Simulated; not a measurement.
Base system: HfN in the rock salt structure (space group Fm-3m, No. 225; a = 4.548 Å; relaxed with 0.1 eV smearing). Axes: x, y, z lie along the cube axes.

The values are results of PBE (PAW, no SOC), earlier PAW set, not measurements.

For the base:

```
Quantity                        Result
-----------------------------  -------
Shortest interatomic distance  2.274 Å
```

The change: the symmetric strain tensor [-0.0019 -0.0023 0.0112; -0.0023 0.0031 -0.0078; 0.0112 -0.0078 0.0021], atoms relaxed at fixed cell.

### Question
How does this affect the energy relative to the base and shortest interatomic distance?

### Answer
The energy rises by 3.6 meV/atom; the shortest interatomic distance drops by 0.004 Å, from 2.274 Å to 2.270 Å.

Stability against distortions was not tested. All final runs are without spin polarisation. An odd electron count without spin: HfN.
